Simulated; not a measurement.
System: CsCl-type TlI (high-temperature phase). Method: r²SCAN0 (PAW).

Numerical settings: plane-wave cutoff 520 eV, 6×6×6 k mesh, Fermi–Dirac smearing 0.01 eV, scalar-relativistic PAW data made under PBE.

Cell (measured lattice):

```cif
data_ITl
_chemical_formula_sum 'Tl1 I1'
_space_group_name_H-M_alt 'Pm-3m'
_space_group_IT_number 221
_space_group_name_Hall '-P 4 2 3'
_cell_length_a 4.20500
_cell_length_b 4.20500
_cell_length_c 4.20500
_cell_angle_alpha 90.000
_cell_angle_beta 90.000
_cell_angle_gamma 90.000
loop_
_atom_site_label
_atom_site_type_symbol
_atom_site_symmetry_multiplicity
_atom_site_Wyckoff_symbol
_atom_site_fract_x
_atom_site_fract_y
_atom_site_fract_z
_atom_site_occupancy
Tl1 Tl 1 a 0.00000 0.00000 0.00000 1
I1 I 1 b 0.50000 0.50000 0.50000 1
```

Task: What does this level give for the band gap, smallest direct gap on the k points sampled and Γ–Γ gap?

Result: 
- band gap: 3.15 eV
- smallest direct gap on the k points sampled: 3.53 eV
- Γ–Γ gap: 8.74 eV

Note: cell and atoms aren't relaxed at this level (pressure 0.6 GPa).

Spin–orbit coupling is not included; with these elements it can move the gap by several tenths of an eV or more.

Computed values are for the static lattice.

Computing time: roughly 6 core-minutes.
